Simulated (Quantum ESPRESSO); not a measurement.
Quick settings and what they miss: Ga₂O₃ (R-3c, 10 atoms in the cell)

Self-consistent single point.

```yaml
crystal:
  lattice:
    - [2.52219, 1.45619, 4.52569]
    - [-2.52219, 1.45619, 4.52569]
    - [0.00000, -2.91237, 4.52569]
  atoms:
    - { symbol: Ga, position: [0.85559, 0.85559, 0.85559] }
    - { symbol: Ga, position: [0.14441, 0.14441, 0.14441] }
    - { symbol: Ga, position: [0.64441, 0.64441, 0.64441] }
    - { symbol: Ga, position: [0.35559, 0.35559, 0.35559] }
    - { symbol: O, position: [0.75000, 0.44684, 0.05316] }
    - { symbol: O, position: [0.25000, 0.55316, 0.94684] }
    - { symbol: O, position: [0.05316, 0.75000, 0.44684] }
    - { symbol: O, position: [0.94684, 0.25000, 0.55316] }
    - { symbol: O, position: [0.44684, 0.05316, 0.75000] }
    - { symbol: O, position: [0.55316, 0.94684, 0.25000] }
```

Method: PBEsol, GBRV 1.5 ultrasoft (PBESOL) pseudopotentials (plane waves; Quantum ESPRESSO).

Base settings: ecutwfc = 50 Ry; ecutrho = 250 Ry; occupations = fixed; potentials = {Ga: ga_pbesol_v1.4.uspp.F.UPF, O: o_pbesol_v1.2.uspp.F.UPF}; K_POINTS = automatic 4 4 4 0 0 0; nbnd = 60; conv_thr = 1e-09 Ry; mixing_beta = 0.3.

Tight run (finer mesh or higher cutoff; not a proven limit): ecutwfc: 50 Ry → 70 Ry; ecutrho: 250 Ry → 350 Ry; conv_thr: 1e-09 Ry → 7.3e-11 Ry; K_POINTS: automatic 4 4 4 0 0 0 → automatic 6 6 6 0 0 0. It gave top of the valence band (on the code's own zero) 9.67 eV; gap on the k-point mesh 2.45 eV; pressure -5.12 GPa; largest force (vector length) 0.036 eV/Å.

Quick runs, as changes from the base:
- A: the base itself
- B: ecutwfc: 50 Ry → 40 Ry; ecutrho: 250 Ry → 200 Ry; conv_thr: 1e-09 Ry → 7.3e-05 Ry; pseudopotentials: {Ga: ga_pbesol_v1.4.uspp.F.UPF, O: o_pbesol_v1.2.uspp.F.UPF} → {Ga: ga_lda_v1.4.uspp.F.UPF, O: o_lda_v1.2.uspp.F.UPF}; K_POINTS: automatic 4 4 4 0 0 0 → automatic 6 6 6 0 0 0 [LDA (PZ)]
- C: ecutwfc: 50 Ry → 30 Ry; ecutrho: 250 Ry → 150 Ry; occupations: fixed → smearing; nbnd: 60 → default; K_POINTS: automatic 4 4 4 0 0 0 → automatic 6 6 6 0 0 0; smearing: default → marzari-vanderbilt; degauss: default → 0.019992 Ry
- D: ecutwfc: 50 Ry → 40 Ry; ecutrho: 250 Ry → 200 Ry; occupations: fixed → smearing; nbnd: 60 → default; K_POINTS: automatic 4 4 4 0 0 0 → automatic 2 2 2 0 0 0; smearing: default → marzari-vanderbilt; degauss: default → 0.0099958 Ry
- E: ecutwfc: 50 Ry → 35 Ry; ecutrho: 250 Ry → 175 Ry; occupations: fixed → smearing; nbnd: 60 → default; pseudopotentials: {Ga: ga_pbesol_v1.4.uspp.F.UPF, O: o_pbesol_v1.2.uspp.F.UPF} → {Ga: ga_lda_v1.4.uspp.F.UPF, O: o_lda_v1.2.uspp.F.UPF}; smearing: default → gaussian; degauss: default → 0.0099958 Ry [LDA (PZ)]

Dashes: energy of B, E, another energy zero; time of D, E, under 30 s.

Gaps are read on each run's own mesh, which may miss the band edges.

† marks runs with another functional, U, potentials or spin treatment: their distance from the tight run is not a convergence error alone.

The count of work is k-points × plane waves × bands × iterations; it is no time. Core times come from one kind of shared machine and are given to one figure; runs under 30 s give none.

The starting cell comes from a database of computed structures (which also holds hypothetical and non-ambient phases and stackings), without a prior relaxation at this level. Its lattice was rescaled by a random factor within 2.5 % of one. In the base run, with a pressure of about -5 GPa the cell is away from its equilibrium volume at this level.

```csv
run,energy less tight (meV/atom),pressure less tight (GPa),largest miss in a force vector (eV/Å),gap on the mesh less tight (eV),count of work / tight,core time / tight (rough)
A,10.1,-0.06,0.000,0.039,0.21,0.2
B†,–,-4.11,0.036,-0.013,0.19,0.3
C,127.0,-14.07,0.015,-0.013,0.25,0.2
D,39.9,-0.84,0.056,0.133,0.048,–
E†,–,-7.29,0.012,0.025,0.13,–
```

Among the runs at the tight run's level, the energy misses run from 10.1 to 127.0 meV/atom.

Left out of this page: 1 run of the series outside the window shown, repeating another row's setting, or not comparable.
